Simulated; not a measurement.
V_Li+V_O in ferroelectric LiNbO3: one set of geometries, relaxed with PBE, evaluated (PAW, plane waves to 420 eV, 500 eV under r2SCAN) with PBE, r2SCAN.

Cell and caveats: 120-site cell; 2×2×2 Γ-centred k-points; start: the Li site; O 2.08 Å away; charged states image-corrected; finite-size errors of tenths of an eV; relaxed from one start, so a lower configuration may exist; flagged in the runs: a doubtful potential alignment, a host whose relaxation on this sampling wasn't shown to rest, a strain field that reaches the edge of the cell.

```csv
quantity,PBE,r2SCAN
host gap (eV),3.53,3.94
ε(+1/0) above the VBM (eV),3.30,3.68
largest moment on one atom at charge +1 (μB),0.00,0.00
"neutral formation energy against bcc Li, O2 molecule in a box (eV)",7.09,7.84
largest moment on one atom at charge 0 (μB),0.12,0.15
```

PBE narrows the gap by 0.41 eV against r2SCAN and puts the (+1/0) level 0.38 eV closer to the valence-band maximum.

The program is a code for electronic structure.
